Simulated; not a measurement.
Given:

Host crystal: anatase TiO2, with a band gap (PBE, scalar-relativistic without spin-orbit coupling).

End structure of Si on the 1x1 (101) surface of anatase TiO2 (cut with top plane O), one in a 2x1 cell, started at the site 'over Ti at depth 0.9 Å':

```yaml
crystal:
  lattice:
    - [7.59752, 0.00000, 0.00000]
    - [1.89938, 5.20899, 0.00000]
    - [0.00000, 0.00000, 28.50000]
  atoms:
    - { symbol: O, position: [0.14089, 0.43645, 0.33526] }
    - { symbol: O, position: [0.64089, 0.43645, 0.33526] }
    - { symbol: Ti, position: [0.06428, 0.74287, 0.36727] }
    - { symbol: Ti, position: [0.56428, 0.74287, 0.36727] }
    - { symbol: O, position: [0.28898, 0.84409, 0.35911] }
    - { symbol: O, position: [0.78898, 0.84409, 0.35911] }
    - { symbol: O, position: [0.46828, 0.12690, 0.38395] }
    - { symbol: O, position: [0.96828, 0.12690, 0.38395] }
    - { symbol: Ti, position: [0.19890, 0.20438, 0.38398] }
    - { symbol: Ti, position: [0.69890, 0.20438, 0.38398] }
    - { symbol: O, position: [0.11103, 0.55589, 0.41952] }
    - { symbol: O, position: [0.61103, 0.55589, 0.41952] }
    - { symbol: O, position: [0.21927, 0.12291, 0.45736] }
    - { symbol: O, position: [0.71927, 0.12291, 0.45736] }
    - { symbol: Ti, position: [0.13568, 0.45718, 0.48892] }
    - { symbol: Ti, position: [0.63515, 0.45902, 0.48985] }
    - { symbol: O, position: [0.36522, 0.53988, 0.49139] }
    - { symbol: O, position: [0.86486, 0.53954, 0.49083] }
    - { symbol: O, position: [0.04244, 0.83100, 0.50862] }
    - { symbol: O, position: [0.54234, 0.82959, 0.50885] }
    - { symbol: Ti, position: [0.27254, 0.90794, 0.51147] }
    - { symbol: Ti, position: [0.77332, 0.90925, 0.50978] }
    - { symbol: O, position: [0.18571, 0.25378, 0.54256] }
    - { symbol: O, position: [0.68951, 0.24493, 0.54278] }
    - { symbol: O, position: [0.29519, 0.82111, 0.58116] }
    - { symbol: O, position: [0.79675, 0.80856, 0.57994] }
    - { symbol: Ti, position: [0.21052, 0.14423, 0.61209] }
    - { symbol: Ti, position: [0.71289, 0.15348, 0.61554] }
    - { symbol: O, position: [0.44141, 0.22947, 0.61573] }
    - { symbol: O, position: [0.94393, 0.22716, 0.61620] }
    - { symbol: O, position: [0.11496, 0.52935, 0.63960] }
    - { symbol: O, position: [0.62337, 0.51292, 0.64081] }
    - { symbol: Ti, position: [0.34847, 0.58971, 0.63397] }
    - { symbol: Ti, position: [0.84725, 0.61586, 0.63166] }
    - { symbol: O, position: [0.26101, 0.96320, 0.67202] }
    - { symbol: O, position: [0.76783, 0.92082, 0.66463] }
    - { symbol: Si, position: [0.30879, 0.77293, 0.71802] }
```

Set-up: 37 atoms, 9.4 Å thick at the start under the adsorbate (thin: gaps and levels are the slab's own); mesh 3x4x1; 0.01 eV smearing; dipole correction on; 14 atoms held, the rest relaxed; no symmetry held; spin-polarised, no spin-orbit, no U, no dispersion correction. The starting moment vanished. At the end it is bonded to O + Ti. In PBE it is, or lies within 0.03 eV of, the lowest of the starts that converged.

A negative adsorption energy means that the adsorbate is more stable on the surface than in its reference.

What change of the step from the bottom to the top vacuum level, against the clean slab does PBE give?

-0.74 eV

What is the computed adsorption energy against an atom in bulk silicon, not a free atom (PBE)?

1.82 eV

Give the highest filled level below the top vacuum level at the level PBE.

4.48 eV

What is the computed gap of the slab on its k-mesh (PBE)?

0.23 eV
